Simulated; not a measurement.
Step 2 of the relaxation of Mg on the Cu site in Cu2Mg (Fd-3m), charge 0: positions (Å) and forces (eV/Å). Level of theory: PBE, PAW (plane waves to 420 eV). 5×5×5 Γ-centred k-points, no spin polarisation. The relaxation began from host sites. No random moves were made, so the site's symmetry is held.

```
48
Lattice="0.0000 7.0427 7.0427 7.0427 0.0000 7.0427 7.0427 7.0427 0.0000" Properties=species:S:1:pos:R:3:forces:R:3 pbc="T T T"
Mg     3.5546     3.6270     3.5546   -0.0402   -0.1436   -0.0402
Mg     5.2845     5.2796     5.2845    0.0688   -0.0688    0.0688
Mg     2.6410     0.8803     2.6410    0.0000    0.0000    0.0000
Cu     0.8662     0.8864     0.8662   -0.1534    0.0147   -0.1534
Cu     0.8662     2.6551     2.6349   -0.1534    0.1534   -0.0147
Cu     2.6349     2.6551     0.8662   -0.0147    0.1534   -0.1534
Mg     6.9371     7.0095     3.5546    0.1436    0.0402   -0.0402
Mg     8.7702     8.8366     5.3877    0.0402   -0.0402   -0.1436
Cu     6.1624     4.4017     2.6410    0.0000    0.0000    0.0000
Cu     4.4024     4.4046     0.8781   -0.0073   -0.0206   -0.0040
Cu     4.3988     6.1652     2.6380   -0.0167    0.0167   -0.0191
Cu     6.1595     6.1617     0.8781    0.0206    0.0073   -0.0040
Mg     7.0356     3.5285     7.0356    0.0103   -0.0103    0.0103
Mg     8.8034     5.2864     8.8034   -0.0118   -0.0061   -0.0118
Cu     6.1624     0.8803     6.1624    0.0000    0.0000    0.0000
Cu     4.4158     0.8743     4.4158    0.1534   -0.0147    0.1534
Cu     4.4039     2.6417     6.1653    0.0040   -0.0073   -0.0206
Cu     6.1653     2.6417     4.4039   -0.0206   -0.0073    0.0040
Mg    10.5641     7.0427     7.0471    0.0118   -0.0118   -0.0061
Mg    12.3204     8.8034     8.8034    0.0061    0.0118   -0.0118
Cu     9.6837     4.4017     6.1624    0.0000    0.0000    0.0000
Cu     7.9223     4.3988     4.4039    0.0073    0.0206    0.0040
Cu     7.9223     6.1602     6.1653    0.0073   -0.0040   -0.0206
Cu     9.6898     6.1483     4.4158    0.0147   -0.1534    0.1534
Mg     3.5546     7.0095     6.9371   -0.0402    0.0402    0.1436
Mg     5.3877     8.8366     8.7702   -0.1436   -0.0402    0.0402
Cu     2.6410     4.4017     6.1624    0.0000    0.0000    0.0000
Cu     0.8781     4.4046     4.4024   -0.0040   -0.0206   -0.0073
Cu     0.8781     6.1617     6.1595   -0.0040    0.0073    0.0206
Cu     2.6380     6.1652     4.3988   -0.0191    0.0167   -0.0167
Mg     7.0403    10.5665     7.0403   -0.0688    0.0688   -0.0688
Mg     8.7702    12.2191     8.7702    0.0402    0.1436    0.0402
Cu     6.1624     7.9231     6.1624    0.0000    0.0000    0.0000
Cu     4.3988     7.9261     4.3988   -0.0167    0.0191   -0.0167
Cu     4.4024     9.6859     6.1595   -0.0073    0.0040    0.0206
Cu     6.1595     9.6859     4.4024    0.0206    0.0040   -0.0073
Mg     7.0471     7.0427    10.5641   -0.0061   -0.0118    0.0118
Mg     8.8034     8.8034    12.3204   -0.0118    0.0118    0.0061
Cu     6.1624     4.4017     9.6837    0.0000    0.0000    0.0000
Cu     4.4039     4.3988     7.9223    0.0040    0.0206    0.0073
Cu     4.4158     6.1483     9.6898    0.1534   -0.1534    0.0147
Cu     6.1653     6.1602     7.9223   -0.0206   -0.0040    0.0073
Mg    10.5641    10.5598    10.5641    0.0118    0.0061    0.0118
Mg    12.3319    12.3176    12.3319   -0.0103    0.0103   -0.0103
Cu     9.6837     7.9231     9.6837    0.0000    0.0000    0.0000
Cu     7.9259     7.9201     7.9259    0.0167   -0.0191    0.0167
Cu     7.9259     9.6809     9.6867    0.0167   -0.0167    0.0191
Cu     9.6867     9.6809     7.9259    0.0191   -0.0167    0.0167
```

The cell's energy here lies 0.037 eV above the relaxed end, reached after 5 steps.
